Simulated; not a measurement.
A self-consistent single point of a (100) slab of MgF2 (cut from a parent of space group no. 58; 12 atoms in the cell) with the unnamed code.

Method: PBEsol, default PAW files made with PBE (plane waves; the unnamed code).

```
CELL_PARAMETERS angstrom
      4.75863     0.00000     0.00000
      0.00000     3.10779     0.00000
      0.00000     0.00000    22.99999
ATOMIC_POSITIONS crystal
  Mg 0.50000 0.50000 0.34781
  Mg 0.00000 0.00000 0.44927
  F  0.17982 0.50000 0.40581
  F  0.82018 0.50000 0.49273
  F  0.32018 0.00000 0.30435
  F  0.67982 0.00000 0.39127
  Mg 0.50000 0.50000 0.55073
  Mg 0.00000 0.00000 0.65219
  F  0.17982 0.50000 0.60873
  F  0.82018 0.50000 0.69565
  F  0.32018 0.00000 0.50727
  F  0.67982 0.00000 0.59419
```

Reference input (self-consistent single point, DFT, PBEsol, plane waves, default PAW files made with PBE): basis.ecutwfc = 30.9 Ry; kpoints.mp_grid.grid = 3 5 1; hamiltonian.xc = pbesol; hamiltonian.pseudopotentials = {kind: paw} (the program's default PAW files); scf.occupations.method = fermi_dirac; scf.occupations.width = 0.0037 Ry. This run's input differs from it in these lines:

Unnamed-code input:
```diff
@@ -23,3 +23,3 @@
   mp_grid:
-    grid: [3, 5, 1]
+    grid: [4, 6, 1]
 hamiltonian:
```

Output, abridged:

```
SCF iter   1: F=—  HF=-14069.877971 eV  |F-HF|=—  |Δ(HF+E_count)|=         —  Δρ=7.93e-3  dr2=1.28e-1  ethr=1.77e-3  ⟨swp⟩=8.0  Hψ=3216  notcnv=0  defer=18
all-band conjugate gradients solve this SCF's bands
preconditioner: auto → Resta (q_TF=auto, 2.210 Å⁻¹)
SCF iter   2: F=—  HF=-14069.843582 eV  |F-HF|=—  |Δ(HF+E_count)|=   3.44e-2  Δρ=1.63e-3  dr2=4.23e-3  ethr=1.33e-4  ⟨swp⟩=2.1  Hψ=1291  notcnv=0  defer=67
   [... lines left out ...]
SCF iter   4: F=—  HF=-14069.842925 eV  |F-HF|=—  |Δ(HF+E_count)|=   2.62e-4  Δρ=2.05e-4  dr2=8.74e-5  ethr=7.45e-7  ⟨swp⟩=2.8  Hψ=1364  notcnv=0  defer=67
SCF iter   5: F=—  HF=-14069.843082 eV  |F-HF|=—  |Δ(HF+E_count)|=   1.57e-4  Δρ=8.97e-5  dr2=1.40e-5  ethr=9.10e-8  ⟨swp⟩=2.1  Hψ=1032  notcnv=0  defer=67
SCF iter   6: F=—  HF=-14069.843082 eV  |F-HF|=—  |Δ(HF+E_count)|=   1.04e-7  Δρ=1.71e-5  dr2=5.18e-7  ethr=1.46e-8  ⟨swp⟩=2.1  Hψ=1044  notcnv=0  defer=67
SCF iter   7: F=-14069.843082 eV  HF=-14069.843082 eV  |F-HF|=3.20e-8  |Δ(HF+E_count)|=   3.97e-7  Δρ=6.99e-6  dr2=9.52e-8  ethr=1.04e-10  ⟨swp⟩=17.8  Hψ=3995  notcnv=0
SCF 1 converged in 7 iterations: F = -14069.843082 eV  dr2 = 9.52e-8
Free energy (F): -14069.843082 eV
Internal energy: -14069.843082 eV  (E = F + TS)
E sigma→0 (E₀):  -14069.843082 eV
Fermi energy:    -1.392735 eV
--- Forces (eV/Å), atoms counted from 1 ---
  atom   1  Mg    -1.49919531     0.00000000    -0.34687898
  atom   2  Mg     0.13680930    -0.00000000    -0.02283962
  atom   3  F     -0.11401097    -0.00000000     0.28305545
  atom   4  F     -0.00812030    -0.00000000    -0.14636880
  atom   5  F      1.20663008     0.00000000     0.83912060
  atom   6  F      0.27785846     0.00000000    -0.34008110
  atom   7  Mg     0.13680930    -0.00000000     0.02283962
  atom   8  Mg    -1.49919531     0.00000000     0.34687898
  atom   9  F      0.27785846     0.00000000     0.34008110
   [... lines left out ...]
  atom  12  F     -0.11401097    -0.00000000    -0.28305545
--- Stress (GPa, compression-positive) ---
       -2.362344       0.000000       0.000000
        0.000000      -3.625826       0.000000
        0.000000       0.000000      -2.142881
  P = ⅓ Tr σ = -2.7104 GPa (-27.104 kbar)
  The stress holds the Pulay correction. Without it, at fixed plane waves, as pw.x and ABINIT print it: P = -2.9994 GPa
```

The run converged in 7 iterations. Against the reference run the free energy stays essentially unchanged (within 1 meV/atom), the largest force stays at 1.539 eV/Å and the gap on the mesh goes from 5.562 to 5.551 eV.

The starting cell comes from a database of computed structures (which also holds hypothetical and non-ambient phases and stackings), without a prior relaxation at this level. The slab is cut from that crystal, and its faces are unrelaxed. Its lattice was rescaled by up to half a per cent. Spin polarisation is off, though cut faces can carry moments; a gap of a slab can lie between surface states. Forces in this geometry exceed 1 eV/Å.
